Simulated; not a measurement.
wurtzite AlN, (10-10) cell, strained to SiC (held in plane at the lattice of SiC): strain -1.22 and +1.12 % in plane, +0.13 % along the normal after relaxing.

```
CELL_PARAMETERS angstrom
      3.09193     0.00000     0.00000
      0.00000     5.07423     0.00000
      0.00000     0.00000     5.42888
ATOMIC_POSITIONS crystal
  Al 0.00000 0.99865 0.99950
  N  0.00000 0.37735 0.99882
  Al 0.50000 0.49865 0.16717
  N  0.50000 0.87735 0.16785
  Al 0.50000 0.99865 0.49950
  N  0.50000 0.37735 0.49882
  Al 0.00000 0.49865 0.66717
  N  0.00000 0.87735 0.66785
```

Levels used, each named beside its values: PBE (plane waves to 420 eV, PAW); r2SCAN (plane waves to 500 eV, PAW); PBE with spin-orbit coupling (plane waves to 420 eV, PAW); HSE06 (plane waves to 420 eV, PAW); HSE06 with spin-orbit coupling (plane waves to 420 eV, PAW). Geometries and values that name no level are of the first. Values not marked SOC have no spin–orbit coupling; PBE gaps are too small against experiment. Its k-point mesh 10×6×6, Fermi–Dirac width 0.01 eV. HSE06 ran on meshes of its own (6×4×4, 6×4×3); its edges and gaps are taken over the mesh and over extra points off it, mostly where PBE has its edges.

All levels ran on one geometry.

| level | mesh | gap (eV) | valence edge over the mean potential (eV) | conduction edge (eV) |
|---|---|---|---|---|
| PBE | 10×6×6 | 4.11 | 3.55 | 7.65 |
| r2SCAN | 10×6×6 | 4.75 | 3.29 | 8.03 |
| HSE06 | 6×4×4 | ? | ? | ? |
| PBE+SOC | 10×6×6 | 4.10 | 3.55 | 7.65 |
| HSE06+SOC | 6×4×3 | ? | ? | ? |

Task: What belongs in the gaps?

Result: 
- HSE06, gap (eV): 5.45
- HSE06, valence edge over the mean potential (eV): 2.63
- HSE06, conduction edge (eV): 8.08
- HSE06+SOC, gap (eV): 5.45
- HSE06+SOC, valence edge over the mean potential (eV): 2.63
- HSE06+SOC, conduction edge (eV): 8.08
